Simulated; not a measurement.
For AgSbTe₂ (R-3m, No. 166, 4 atoms in the primitive rhombohedral cell, a and c given for the hexagonal cell; start mp-12360), LDA (PAW) gives:

```
Quantity               Result
-------------------  --------
lattice parameter a   4.238 Å
c axis length        20.225 Å
```

What does r²SCAN+rVV10 (plane waves, PAW) give for the same quantities?


- lattice constant a: 4.312 Å (grows by 1.7 %)
- lattice parameter c: 20.705 Å (goes up by 2.4 %)

Changes are worked out from the printed values.

Unless a cell is named, each level is at its own relaxed cell (LDA 26.21, r²SCAN+rVV10 27.78 Å³/atom).

Caveats: the relaxation could not lower the start's symmetry, so the cell can be a saddle point above a distorted one (LDA, r²SCAN+rVV10). The program's density-functional and Hartree–Fock values are scalar-relativistic unless marked +SOC, with PAW data made under PBE.

A start named mp-… is a Materials Project structure, which need not be a measured phase.
